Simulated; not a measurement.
Data:

```
CdSe
1.0
    0.01840     3.06666     3.06666
    3.06666     0.01840     3.06666
    3.08506     3.08506     0.00000
Se Cd
1 1
Cartesian
  4.62759   4.62759   4.60791
  0.00000   0.00000  -0.00792
```

No spin polarisation.

All numbers come from plane-wave PAW DFT at the r2SCAN level (unnamed code 500 eV), no spin-orbit coupling, earlier PAW set. Γ-centred 9×9×9 mesh, Fermi–Dirac width 0.05 eV.

**Question.** Predict the gap character, stress and electron mass.

**Answer.** 
- Gap character = direct at Γ
- Stress (xx, yy, zz, yz, xz, xy; compression positive) = (0.00, 0.00, 0.00, 0.00, 0.00, -0.27) GPa
- Electron mass (principal values) = 0.093 mₑ (at Γ)

The cells carry an imposed strain or load. Effective masses come from finite differences of ±0.01 Å⁻¹. One number stands for values within 4 % of each other. No phonon test of stability was made. The cell was made from CdSe in the zinc blende structure (space group F-43m, No. 216) by this change: tensor shear ε_xy = +0.60 %.
